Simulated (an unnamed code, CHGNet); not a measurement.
For Hf₂Si (I4/mcm, No. 140, 6 atoms in the cell; start mp-9938), the machine-learned potential CHGNet 0.3.0 (trained on PBE and PBE+U data) gives:

| Property | Result |
|---|---|
| equilibrium lattice constant a | 6.443 Å |
| c axis length | 5.443 Å |
| formation enthalpy | -0.715 eV/atom |

What does PBEsol in the unnamed code (plane waves, PAW) give for the same quantities?


- lattice constant a: 6.511 Å (increases by 1.1 %)
- lattice parameter c: 5.143 Å (drops by 5.5 %)
- formation enthalpy: -0.797 eV/atom (moves by -0.082 eV/atom)

Changes are worked out from the printed values.

Unless a cell is named, each level is at its own relaxed cell (CHGNet 0.3.0 18.83, PBEsol 18.17 Å³/atom).

Levels without +SOC leave out spin–orbit coupling, which shifts energies and cells of such heavy elements.

Caveats: the energies of CHGNet 0.3.0 can hold anion corrections fitted to measured formation enthalpies (CHGNet 0.3.0); the relaxation could not lower the start's symmetry, so the cell can be a saddle point above a distorted one (CHGNet 0.3.0, PBEsol). The unnamed code's density-functional and Hartree–Fock values are scalar-relativistic unless marked +SOC, with PAW data made under PBE.

A start named mp-… is a Materials Project structure, which need not be a measured phase.

The unnamed code is a quantum-chemistry and plane-wave program.
